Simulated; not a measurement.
System: L1₀ (CuAu-type) CuAu. Method: PBE (PAW).

Run with plane-wave cutoff 520 eV, 24×24×18 k mesh (along the axes of the cell as run), Fermi–Dirac smearing of the program's default width, no spin polarisation, scalar-relativistic PAW data made under PBE.

Computed at the level's own relaxed cell.

Hill averages of the elastic tensor: K = 140.4 GPa, G = 28.8 GPa. Volume 15.001 Å³/atom, mean atomic mass 130.256 u.

**Question.** Work out the density, the sound velocities of a polycrystal and the elastic Debye temperature, and Pugh's ratio at this level.

**Answer.** ρ = 1.66054 × 130.256/15.001 = 14.419 g/cm³. v_l = √[(K + 4G/3)/ρ] = 3.521 km/s and v_t = √(G/ρ) = 1.413 km/s. The mean follows from 3/v_m³ = 1/v_l³ + 2/v_t³: v_m = 1.600 km/s. Θ_D = (ħ/k_B) v_m (6π²/V)^(1/3) = 76.38 K Å s/km × 1.600 × 1.5804 Å⁻¹ = 193 K, counting all atoms of the cell. K/G = 4.88, to be set beside Pugh's rough bound of 1.75 between brittle and ductile metals.
